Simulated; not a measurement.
**A computed series for NbP: element substitutions**

The reference is NbP (space group I4_1md, No. 109; a = 3.320 Å, c = 11.288 Å).

Each row replaces one element on all its sites; cell and atoms are relaxed.

Computed with Kohn–Sham DFT with the PBEsol functional, run with PAW and 420 eV plane waves, no spin-orbit coupling.

| change | shortest interatomic distance | space group |
|---|---|---|
| base | 2.518 Å | I4_1md (No. 109) |
| P → Pd | 2.804 Å | I4_1/amd (No. 141) |
| P → C | 2.223 Å | I4_1md (No. 109) |
| P → Ru | 2.600 Å | I4_1md (No. 109) |
| P → Au | 2.863 Å | I4_1/amd (No. 141) |

Swap products start from the parent's structure and symmetry; they can be hypothetical, and stability was not tested. All five compounds were run without spin polarisation. NbP itself is a known compound with this structure (NbAs type). NbPd, NbRu and NbAu changed shape or symmetry markedly on relaxing and may have left the parent's structure type.
